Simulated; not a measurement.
# Input and output of a self-consistent single point for Sn₂Ir (Fm-3m, 3 atoms in the cell) (unnamed code)

Level of theory: PBEsol, PAW files made with PBE (plane waves; the unnamed code).

Input as run:

Unnamed-code input:
```yaml
crystal:
  lattice:
    - [0.000000, 3.183525, 3.183525]
    - [3.183525, 0.000000, 3.183525]
    - [3.183525, 3.183525, 0.000000]
  atoms:
    - { symbol: Sn, position: [0.750000, 0.750000, 0.750000] }
    - { symbol: Sn, position: [0.250000, 0.250000, 0.250000] }
    - { symbol: Ir, position: [0.000000, 0.000000, 0.000000] }
basis:
  ecutwfc: 420.0
kpoints:
  mp_grid: { grid: [12, 12, 12] }
hamiltonian:
  xc: pbesol
  pseudopotentials: { paw: { folder: ./paw }, kind: paw }
scf:
  occupations: { method: fermi_dirac, width: 0.1 }
output:
  forces: true
  eigenvalues: true
  stress: true
```

Output, abridged:

```
WARN dft: RAYON_NUM_THREADS=1 ignored (pool sized by the plan → 1); use --threads N
Pseudopotentials: kind: paw
Pseudopotential: Sn, paw, valence charge 14
Pseudopotential: Ir, paw, valence charge 17
Crystal: 3 atoms, lattice volume = 64.529 Å³
Basis set: ecut = 420 eV, 1243 PW (Γ), exchange–correlation on 64×64×64 points (8 copies of the dense FFT grid, shifted against one another)
Bands: 27, of which v1, the nominal top of the filled ones, is band 23 counted from 1 (22 counted from 0)
Symmetry: 48 space group operations
Space group: Fm-3m (ITA 225), of the structure as read, at distance tolerance 4.0e-5 Å
k-points: 72 of 1728
PAW frozen core: Sn, regenerated for the run's functional, and the local potential with it
PAW frozen core: Ir, regenerated for the run's functional, and the local potential with it
Initial density: superposition of atomic densities (chi_scale 0.1, normalization cell, long waves kept (reshape's long-wave potential 0.00 eV rms))
Initial wavefunctions: pseudopotential atomic-orbital guess
Eigensolver: davidson
Functional: x = pbesol(κ = 0.804, μ = 0.12345679012345678), c = pbesol(β = 0.046)
SCF iter   1: F=—  HF=-23701.443341 eV  |F-HF|=—  |Δ(HF+E_count)|=         —  Δρ=3.34e-2  dr2=1.41e0  ethr=3.10e-3  ⟨swp⟩=5.8  Hψ=8253  notcnv=0
all-band conjugate gradients solve this SCF's bands
preconditioner: auto → Kerker (q_TF=auto, 2.569 Å⁻¹)
SCF iter   2: F=—  HF=-23701.176836 eV  |F-HF|=—  |Δ(HF+E_count)|=   2.67e-1  Δρ=2.19e-2  dr2=4.26e-1  ethr=3.10e-3  ⟨swp⟩=2.0  Hψ=2805  notcnv=0  defer=3
SCF iter   3: F=—  HF=-23701.058712 eV  |F-HF|=—  |Δ(HF+E_count)|=   1.18e-1  Δρ=7.48e-3  dr2=9.15e-2  ethr=9.47e-4  ⟨swp⟩=3.0  Hψ=3773  notcnv=0  defer=3
SCF iter   4: F=—  HF=-23701.041042 eV  |F-HF|=—  |Δ(HF+E_count)|=   1.77e-2  Δρ=2.68e-3  dr2=8.13e-3  ethr=2.03e-4  ⟨swp⟩=2.1  Hψ=2547  notcnv=0  defer=3
SCF iter   5: F=—  HF=-23701.041794 eV  |F-HF|=—  |Δ(HF+E_count)|=   7.52e-4  Δρ=1.00e-3  dr2=1.34e-3  ethr=1.81e-5  ⟨swp⟩=1.6  Hψ=2394  notcnv=0  defer=3
SCF iter   6: F=—  HF=-23701.042107 eV  |F-HF|=—  |Δ(HF+E_count)|=   3.13e-4  Δρ=2.92e-4  dr2=7.39e-5  ethr=2.97e-6  ⟨swp⟩=2.5  Hψ=3225  notcnv=0  defer=3
SCF iter   7: F=—  HF=-23701.042173 eV  |F-HF|=—  |Δ(HF+E_count)|=   6.60e-5  Δρ=5.90e-5  dr2=2.50e-6  ethr=1.64e-7  ⟨swp⟩=2.9  Hψ=3341  notcnv=0  defer=3
SCF iter   8: F=—  HF=-23701.042175 eV  |F-HF|=—  |Δ(HF+E_count)|=   1.96e-6  Δρ=1.28e-5  dr2=1.59e-7  ethr=5.57e-9  ⟨swp⟩=2.0  Hψ=2551  notcnv=0  defer=3
SCF iter   9: F=-23701.042175 eV  HF=-23701.042175 eV  |F-HF|=1.27e-9  |Δ(HF+E_count)|=   4.43e-8  Δρ=1.70e-6  dr2=1.54e-9  ethr=2.22e-10  ⟨swp⟩=6.2  Hψ=7665  notcnv=0
SCF 1 converged in 9 iterations: F = -23701.042175 eV  dr2 = 1.54e-9
SCF converged after 9 iterations
Free energy (F): -23701.042175 eV
Harris-Foulkes:  -23701.042175 eV  (|F-HF|=1.27e-9)
Internal energy: -23700.996261 eV  (E = F + TS)
E sigma→0 (E₀):  -23701.019218 eV
Entropy (-TS):   -0.045914 eV (-15.305 meV/atom)
Fermi energy:    14.418366 eV
--- Per-component energies (eV) ---
  E_band       = -315.845896
  E_kinetic    = 882.272813
  E_local      = -3648.081628  (includes V_loc(G=0)·N_el)
  E_nonlocal   = 487.548592
  E_hartree    = 1657.976194
  E_xc         = -479.849686
  E_vxc        = -419.240093  (∫ρ·V_xc dr)
  E_paw        = -17724.685875  (= ΣΔE_a)
  E_vpaw       = -934.300660  (= ΣTr[D̂ρ^β])
  E_aug_tail   = 0.000924  (compensation charges beyond the density's cutoff)
  E_ewald      = -4877.012623
  E_core_change = 0.835027  (= ΣΔE_core)
  E_smearing   = -0.045914  (= −TS)
  E_closure    = 0.000000  (closes the sum)
  Σ components = -23701.042175   (vs F -23701.042175, Δ=0.00e0)
--- Forces (eV/Å), atoms counted from 1 ---
  atom   1  Sn     0.00000000     0.00000000     0.00000000
   [... zero for the other atoms too ...]
  max |Σ_I F_I| component: 7.86e-17 eV/Å
--- Stress (GPa, compression-positive) ---
       -1.122533       0.000000      -0.000000
       -0.000000      -1.122533       0.000000
        0.000000      -0.000000      -1.122533
  P = ⅓ Tr σ = -1.1225 GPa (-11.225 kbar)
  The stress holds the Pulay correction. Without it, at fixed plane waves, as pw.x and ABINIT print it: P = -1.1452 GPa
--- Band table (eV; the first three rows and the last of 72) ---
  k-point 0: bands = ["-77.1480", "-33.9918", "-33.9918", "-33.9918", "-6.9978", "-6.9978", "-6.8829", "-6.8829", "-6.8829", "-6.7287", "-6.7287", "-6.7287", "-6.5989", "-6.5989", "2.9651", "10.0991", "10.0991", "10.0991", "12.1477", "12.3331", [...]
  k-point 1: bands = ["-77.1480", "-33.9919", "-33.9919", "-33.9919", "-6.9911", "-6.9911", "-6.8824", "-6.8802", "-6.8802", "-6.7311", "-6.7311", "-6.7301", "-6.6060", "-6.6060", "3.0504", "9.7280", "10.1431", "10.1431", "12.2996", "12.2996", [...]
  k-point 2: bands = ["-77.1480", "-33.9922", "-33.9919", "-33.9919", "-6.9715", "-6.9715", "-6.8797", "-6.8723", "-6.8723", "-6.7383", "-6.7383", "-6.7352", "-6.6266", "-6.6266", "3.3036", "9.0175", "10.2646", "10.2646", "12.2230", "12.2230", [...]
  k-point 71: bands = ["-77.1479", "-33.9927", "-33.9927", "-33.9921", "-6.9065", "-6.9065", "-6.8699", "-6.8485", "-6.8003", "-6.8003", "-6.7699", "-6.7517", "-6.6959", "-6.6959", "6.7547", "6.7547", "8.7926", "9.6155", "11.9681", "11.9681", [...]
```

The run converged in 9 iterations.

The starting cell comes from a database of computed structures (which also holds hypothetical and non-ambient phases and stackings), without a prior relaxation at this level. Spin-orbit coupling is off. Spin polarisation is off. The unnamed code's pressure includes its estimate of the finite-basis (Pulay) stress.
